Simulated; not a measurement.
A relaxed cell of amorphous Ti20O38 (3.30 g/cm³) is scaled in volume and its atoms relax again. Method: PBE, scalar-relativistic without spin-orbit coupling (plane waves to 420 eV, PAW). Sampling: the zone centre alone; Fermi-Dirac width 0.02 eV; no spin polarisation, though the cell has less oxygen than TiO2 and its excess electrons may carry moments. One k-point is coarse where levels lie close to the Fermi energy, as here: forces can move by some tenths of an eV/Å on a denser mesh.

Preparation: random packing, a CHGNet melt and quench, and a DFT relaxation. O atoms were pushed apart under 1.9 Å during the dynamics, to hinder bonds among them. The hot cell started wider than the set density and was brought back towards it in steps. It is the lowest in DFT energy of 2 quenches. It is a model cell: composition and starting density were chosen by hand, and all elements were melted together. No dispersion term was used. Its density started from a set value of 3.30 and ended at 3.30 g/cm³. Cooling (nominally 600 K/ps over its main leg) ran many orders faster than in experiment, which tends to leave more defects and strain. One small periodic cell is one sample of the glass; other quenches scatter about these values. The volume was held where the preparation left it and the shape relaxed, at a PBE pressure of 1.9 GPa. Stress components on the final sampling reach 2.0 GPa. On a 2×2×2 Γ-centred mesh force components of up to 0.25 eV/Å stay, since the relaxation ran on the zone centre alone.

Bonds are counted up to Ti-Ti 3.12 Å, Ti-O 2.52 Å, O-O 1.58 Å. Two cations that share two anions don't count as bonded, nor two that share one unless they lie closer than Ti-Ti 3.04 Å.

Unscaled, the mean coordination (metal atoms count anions alone where O, N, F or Cl are present) is Ti 5.00, O 2.63.

Problem. The volume is changed by -9 % and, separately, by +6 %, with the cell's shape held. Give density, energy change from the unscaled cell, pressure and coordination after each scaling.

Solution. 
| volume change | density (g/cm3) | energy change (meV/atom) | pressure (GPa) | coordination Ti | coordination O |
|---|---|---|---|---|---|
| -9 % | 3.63 | +25 | 5.2 | 5.15 | 2.71 |
| +6 % | 3.11 | -1 | -1.3 | 4.90 | 2.58 |
